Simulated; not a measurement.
Adsorption energy and surface dipole of F on the 1x1 (100) surface of monoclinic ZrO2 (cut with top plane 2 O), one in a 1x1 cell, started at the site 'bridge O-O (span 5.4 Å)', worked from the runs' numbers; total energies count from the potentials' own zero.

Host crystal: monoclinic ZrO2, with a band gap (PBE, scalar-relativistic without spin-orbit coupling).

These are PBE (plane waves to 420 eV, PAW) values and carry that method's errors.

Set-up: 25 atoms, 9.4 Å thick at the start under the adsorbate (thin: gaps and levels are the slab's own); mesh 4x4x1; 0.01 eV smearing; dipole correction on; 12 atoms held, the rest relaxed; no symmetry held; spin-polarised, ending with about 1.0 μB a cell, a value that depends on the mesh; orders that need a larger cell were not tried, no spin-orbit, no U, no dispersion correction. The slab shows no gap over 0.04 eV on its mesh. At the end it is bonded to Zr. In PBE it is, or lies within 0.03 eV of, the lowest of the starts that converged.

```
quantity                                                            value
----------------------------------------------------------  -------------
slab with the adsorbate                                     -43394.538 eV
clean slab, same cell and mesh                              -42587.328 eV
reference, ½ F2(g)                                            -805.593 eV
area of the cell                                                 28.19 Å²
change of the step from the bottom to the top vacuum level       1.523 eV
```

Problem. What is the adsorption energy against this reference?

Solution. E(slab + adsorbate) − E(slab) − E(reference) = -1.62 eV, so in this state the adsorbate is more stable than in the reference, at a coverage of 3.55 a nm².

Problem. What dipole does adsorption add to the slab along the outward normal (Helmholtz relation, ε₀ = 0.005526 e/(V·Å))?

Solution. p = −ε₀·A·ΔV = -0.237 e·Å = -1.14 D; its negative end points to the vacuum, which raises the vacuum level.
